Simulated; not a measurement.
Functionals compared on the (0001) surface of Y2C in its 1x1 cell (cut with top plane Y, bottom plane Y), outermost plane spacing 3.45 Å in the ideal cut (one of several cuts of this face), with 2 Y a cell over the bulk's ratio, in the program (plane waves, PAW). The structure was relaxed with PBE; the other rows are single points on it. Cutoff 420 eV (500 eV for r2SCAN).

Slab: 5 atoms, CY4, 9.6 Å thick at the start (thin: gaps and levels are the slab's own); k 12x12x1, smearing 0.1 eV, dipole-corrected; all atoms relaxed; held to the start's symmetry, so lower structures may exist; no spin, no spin-orbit, no U. These notes are the PBE run's.

```tsv
functional	work function of the top face (eV)	rough cost of the single point
PBE	3.49	–
LDA	3.63	very roughly 16 core-seconds
PBEsol	3.53	around 17 core-seconds (rough)
RPBE	3.40	very roughly 17 core-seconds
r2SCAN	3.62	roughly 30 core-seconds
```

The program is an electronic-structure code.
